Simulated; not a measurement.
Band offset of AlAs/GaAs (001) on Ge by the potential line-up, from a (001) superlattice of 6 double layers of AlAs and 6 of GaAs (both in the zinc blende type), in-plane lattice that of Ge strained by -2 %; the cell holds Al6As12Ga6. Offsets are the edge of GaAs less that of AlAs.

Levels used, each named beside its values: PBE (plane waves to 420 eV, PAW); HSE06 (plane waves to 420 eV, PAW). Geometries and values that name no level are of the first. Scalar-relativistic, without spin–orbit coupling; PBE gaps are too small against experiment. Its k-point mesh 8×8×1, Fermi–Dirac width 0.01 eV. HSE06 ran on meshes of its own (5×5×4); its edges and gaps are taken over the mesh and over extra points off it, mostly where PBE has its edges.

```json
[
 {"quantity (eV)": "valence edge over the bulk's mean potential (HSE06)", "AlAs": "0.734", "GaAs": "1.384"},
 {"quantity (eV)": "conduction edge over the same (HSE06)", "AlAs": "2.760", "GaAs": "2.494"}
]
```

In the superlattice the mean electrostatic potential energy in GaAs lies -0.128 eV against that in AlAs (PBE).

Question: Work out the offsets and the type of alignment.

Answer: Valence: 1.384 − (0.734) + (-0.128) = +0.52 eV. Conduction: 2.494 − (2.760) + (-0.128) = -0.39 eV. The junction is type I (straddling).
